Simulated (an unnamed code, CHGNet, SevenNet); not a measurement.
## ZrO₂ (P4₂/nmc, No. 137; high-temperature phase): properties by level of theory

```
level (code)              equilibrium lattice constant a (Å)  lattice parameter c (Å)
------------------------  ----------------------------------  -----------------------
CHGNet 0.3.0 (CHGNet)                                  3.645                    5.286
CHGNet-r²SCAN (CHGNet)                                     …                        …
SevenNet-l3i5 (SevenNet)                               3.644                    5.306
PBEsol (unnamed code)                                            …                    5.179
r²SCAN+rVV10 (unnamed code)                                      …                        …
```

Question: What belongs in the gaps?

Answer: 
- CHGNet-r²SCAN (CHGNet), equilibrium lattice constant a (Å): 3.607
- CHGNet-r²SCAN (CHGNet), lattice parameter c (Å): 5.225
- PBEsol (unnamed code), equilibrium lattice constant a (Å): 3.584
- r²SCAN+rVV10 (unnamed code), equilibrium lattice constant a (Å): 3.593
- r²SCAN+rVV10 (unnamed code), lattice parameter c (Å): 5.204

The unnamed code's density-functional and Hartree–Fock values are scalar-relativistic unless marked +SOC, with PAW data made under PBE.
